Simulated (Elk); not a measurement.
Elk 10.2.4, DFT, PBE, spin-polarised, all-electron FP-LAPW, Elk's shipped species files: bcc Fe, 2 atoms, spin-polarised from a ferromagnetic start. Basis and mesh were picked for this test and aren't claimed converged.

| Property | Value |
|---|---|
| cell | 2.87, 2.87, 2.87 Å; 90, 90, 90° |
| task | ground state |
| xctype | 20 |
| spinpol | true |
| reducebf | 0.5 |
| swidth | 0.004 Hartree |
| k mesh (ngridk) | 14×14×14 |
| maxscl | 100 |
| mixtype | 3 (default) |
| mixsdb | 5 (default) |
| broydpm | [0.4, 0.15] (default) |
| rgkmax | 7 (default) |
| epspot (Hartree) | 1e-06 (default) |
| epsengy (Hartree) | 0.0001 (default) |
| k-points after symmetry (for each spin) (base settings) | 120 |
| largest matrix size (base settings) | 124 |
| valence states (base settings) | 48 |

It runs on a single node (AMD EPYC (Zen 5), 96 cores on 1 socket, no SMT, 12 L3 cache groups; 94 cores' worth of CPU time may be used).

Times are wall-clock medians of two to five runs, from launch to exit, with nothing else on the machine. Unless noted, each process is bound to its own block of adjacent cores. Build: conda-forge: no MPI, OpenMP (GNU), OpenBLAS with its own threads, FFTW. Other compilers and libraries give other times. Scratch files lie in a memory file system.

All on 32 threads, 1 BLAS thread. The settings tried, from loose to tight:
- nempty = 1
- nempty = 4 (default)
- nempty = 10
- nempty = 20

The tightest serves as the yardstick; it is not itself proven converged.

Question: How far can this setting be loosened while the result keeps within 2.0 meV/atom in energy, 0.050 μB in site moment sizes of the tightest run, and how much time does that save?

Answer: No looser setting stays within it.

```csv
setting,wall time,difference in energy,difference in site moment sizes
nempty = 1,5.1 s,160 meV/atom,0.40 μB
nempty = 4 (default),6.1 s,37 meV/atom,0.052 μB
nempty = 10,6.5 s,6.9 meV/atom,0.010 μB
nempty = 20,7.7 s,—,—
```
